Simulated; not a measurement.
# ZnCu2SnS4 with two functionals, biaxial strain −1.12 %, plane normal [001], relaxed out of plane

Take ZnCu$_{2}$SnS$_{4}$ (space group I-4, No. 82; a = 5.4685 Å, c = 10.9351 Å) as the base. Axes: x, y, z lie along a, b, c of the conventional cell.

(Cell as relaxed with PBE.)

Levels (PAW, earlier PAW set): PBE (420 eV, without spin-orbit coupling); r2SCAN (500 eV, no spin-orbit coupling).

Each level relaxes its own structure.

```
base                      PBE    r2SCAN
-------------------  --------  --------
volume per atom      20.44 Å³  19.83 Å³
lattice parameter a   5.468 Å   5.414 Å
band gap                 zero   0.47 eV
```

Perturbation: compressive biaxial strain of 1.12 % in the plane normal to [001], as in epitaxy on a mismatched substrate; the out-of-plane cell vector and the atoms relax.

| quantity | PBE | r2SCAN |
|---|---|---|
| energy relative to the base (free energy F) | +1.3 meV/atom | +1.4 meV/atom |
| pressure (mean of the normal stresses, compression positive) | 0.6 GPa | 0.7 GPa |
| shortest interatomic distance | 2.309 Å | 2.292 Å |

PBE's shortest interatomic distance lies 0.017 Å above r2SCAN's (0.7 %). Neither level is exact; r2SCAN is the comparison here, not a measurement.

Whether these cells are dynamically stable was not tested. The final runs are not spin-polarised. Gaps under 0.05 eV, about the width of the smearing, are given as zero. The zero or small gap of ZnCu2SnS4 can change with the level of theory.
